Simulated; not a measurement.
We look at the energy of the reaction as written. Reaction: 2 cell B + Al (fcc) → cell A. A negative value means that the right-hand side lies lower.

Cell A: cell B doubled along a, with one extra Al atom inserted in one of its grain boundaries, composition Al77, 2.64 g/cm³, with a, b and their angle held at those of Al (fcc, Fm-3m); spin state with PBE: run without spin, k-point mesh 5×6×2.
```
CELL_PARAMETERS angstrom
      8.08222     0.00000     0.00000
      0.00000     6.38927    -0.06035
      0.00000    -0.24017    25.31344
ATOMIC_POSITIONS crystal
  Al 0.00063 0.40191 0.06267
  Al 0.99890 0.61126 0.20829
  Al 0.25000 0.67793 0.01311
  Al 0.25000 0.09849 0.08129
  Al 0.25000 0.90842 0.18146
  Al 0.25000 0.31186 0.23409
  Al 0.25000 0.50730 0.13201
  Al 0.99966 0.00614 0.01134
  Al 0.99999 0.79955 0.10524
  Al 0.00008 0.20320 0.15913
  Al 0.99411 0.41873 0.30938
  Al 0.06611 0.59952 0.46196
  Al 0.25000 0.71857 0.28234
  Al 0.25000 0.11494 0.33519
  Al 0.25000 0.94547 0.43749
  Al 0.25000 0.29380 0.52173
  Al 0.25000 0.51667 0.37655
  Al 0.99950 0.01404 0.25968
  Al 0.99906 0.82235 0.36189
  Al 0.00392 0.23022 0.41330
  Al 0.00576 0.57332 0.56599
  Al 0.99999 0.38446 0.71340
  Al 0.25000 0.88194 0.58365
  Al 0.25000 0.08233 0.68672
  Al 0.25000 0.68589 0.73924
  Al 0.25000 0.47971 0.63763
  Al 0.99996 0.97969 0.51111
  Al 0.00312 0.18040 0.61033
  Al 0.00098 0.78403 0.66379
  Al 0.99995 0.59067 0.81468
  Al 0.00033 0.40347 0.96051
  Al 0.25000 0.28876 0.78931
  Al 0.25000 0.88990 0.84129
  Al 0.25000 0.09591 0.94155
  Al 0.25000 0.49754 0.89133
  Al 0.00033 0.98798 0.76409
  Al 0.00017 0.18974 0.86395
  Al 0.00021 0.79296 0.91734
  Al 0.49937 0.40191 0.06267
  Al 0.50110 0.61126 0.20829
  Al 0.75000 0.67602 0.01330
  Al 0.75000 0.09811 0.08175
  Al 0.75000 0.90671 0.18257
  Al 0.75000 0.31359 0.23295
  Al 0.75000 0.50789 0.13130
  Al 0.50034 0.00614 0.01134
  Al 0.50001 0.79955 0.10524
  Al 0.49992 0.20320 0.15913
  Al 0.50589 0.41873 0.30938
  Al 0.43389 0.59952 0.46196
  Al 0.75000 0.71968 0.28595
  Al 0.75000 0.12970 0.33525
  Al 0.75000 0.96809 0.43457
  Al 0.75000 0.26132 0.53266
  Al 0.75000 0.53062 0.39262
  Al 0.50050 0.01404 0.25968
  Al 0.50094 0.82235 0.36189
  Al 0.49608 0.23022 0.41330
  Al 0.49424 0.57332 0.56599
  Al 0.50001 0.38446 0.71340
  Al 0.75000 0.88048 0.59083
  Al 0.75000 0.08582 0.68886
  Al 0.75000 0.68583 0.73911
  Al 0.75000 0.47580 0.63778
  Al 0.50004 0.97969 0.51111
  Al 0.49688 0.18040 0.61033
  Al 0.49902 0.78403 0.66379
  Al 0.50005 0.59067 0.81468
  Al 0.49967 0.40347 0.96051
  Al 0.75000 0.28997 0.78997
  Al 0.75000 0.89028 0.84122
  Al 0.75000 0.09586 0.94137
  Al 0.75000 0.49803 0.89161
  Al 0.49967 0.98798 0.76409
  Al 0.49983 0.18974 0.86395
  Al 0.49979 0.79296 0.91734
  Al 0.75000 0.65208 0.49882
```

Cell B: a periodic bicrystal of fcc Al with two symmetric tilt grain boundaries parallel to a and b, composition Al38, 2.63 g/cm³, with a, b and their angle held at those of Al (fcc, Fm-3m); spin state with PBE: run without spin, k-point mesh 9×6×2.
```
Al
1.0
    4.04111     0.00000     0.00000
    0.00000     6.38956     0.00067
    0.00000     0.00273    25.08489
Al
38
Direct
  0.00000   0.40131   0.06403
  0.00000   0.59950   0.21125
  0.50000   0.67645   0.01228
  0.50000   0.09509   0.08320
  0.50000   0.89729   0.18472
  0.50000   0.29958   0.23703
  0.50000   0.50102   0.13391
  0.00000   0.00443   0.01251
  0.00000   0.79474   0.10742
  0.00000   0.19525   0.16155
  0.00000   0.40050   0.31374
  0.00000   0.59869   0.46096
  0.50000   0.70042   0.28795
  0.50000   0.10271   0.34026
  0.50000   0.90491   0.44179
  0.50000   0.32355   0.51271
  0.50000   0.49898   0.39108
  0.00000   0.00000   0.26249
  0.00000   0.80475   0.36343
  0.00000   0.20526   0.41757
  0.00000   0.59935   0.56405
  0.00000   0.40058   0.71124
  0.50000   0.90534   0.58320
  0.50000   0.10288   0.68474
  0.50000   0.70045   0.73703
  0.50000   0.49927   0.63391
  0.00000   0.99557   0.51247
  0.00000   0.20560   0.60738
  0.00000   0.80501   0.66157
  0.00000   0.59942   0.81374
  0.00000   0.40065   0.96093
  0.50000   0.29955   0.78795
  0.50000   0.89712   0.84025
  0.50000   0.09466   0.94178
  0.50000   0.50073   0.89107
  0.00000   0.00000   0.76249
  0.00000   0.19499   0.86341
  0.00000   0.79440   0.91760
```

Reference: Al (fcc, Fm-3m), 1 atom in the cell, the relaxed perfect crystal repeated, atoms not moved again, k-point mesh 9×6×57 on the run's own vectors.

Plane-wave PAW calculations with the program, its default PAW set, cutoff 420 eV, 500 eV for r2SCAN. The structures are at rest with PBE, within the held lattices; other levels are single points on them. Neutral cells; Fermi-Dirac smearing of at most 0.10 eV in the solids, energies taken to zero width. The lattices are those relaxed with PBE or held as stated, so at other levels the solids can be strained, which adds to the spread. Larger cells are relaxed from a start prepared with the learned potential CHGNet, on a coarser mesh till forces fall under 0.03 eV/Å, which some starts already meet. A dispersion term (D3(BJ), or D4 for r2SCAN) was computed beside these levels and is taken off wherever the name lacks it. The PAW files were made for PBE and serve at the other functionals too. Space groups of crystals are read within 0.01 Å. Nuclei at rest; no vibrational terms. No structure search was made; lower ones may exist. Values are for these cell sizes. The cells' k-point meshes differ in density, so the last digit is unsettled. Cell A has symmetry Pm within 0.02 Å and got no random move, so less symmetric positions, which may lie lower, weren't tried. Cell B has symmetry Pmma within 0.02 Å and got no random move, so less symmetric positions, which may lie lower, weren't tried.

**Question.** Give the value at the level r2SCAN.

**Answer.** 0.24 eV, for 2 cell B + Al (fcc) → cell A.

**Question.** What do the other levels give, and how wide is the spread?

**Answer.** 
```csv
Level,value (eV),less r2SCAN
PBE,0.27,0.03
```

The levels shown span only 0.03 eV, too little to tell them apart.
